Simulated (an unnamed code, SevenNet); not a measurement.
How the c axis length of corundum In2O3 (high-pressure phase) moves with the method

No measured value is used here.

```
level (code)           value (Å)
---------------------  ---------
SevenNet-0                14.783
LDA (unnamed code)              14.370
PBE (unnamed code)              14.757
PBE-D3(BJ) (unnamed code)       14.625
r²SCAN+rVV10 (unnamed code)     14.490
```

Cutoffs differ between the levels. The unnamed code's density-functional and Hartree–Fock values are scalar-relativistic unless marked +SOC, with PAW data made under PBE.

Machine-learned potentials (SevenNet-0) are trained on DFT data: a solid inside that data is no test of them.

The unnamed code is a program for electronic structure.
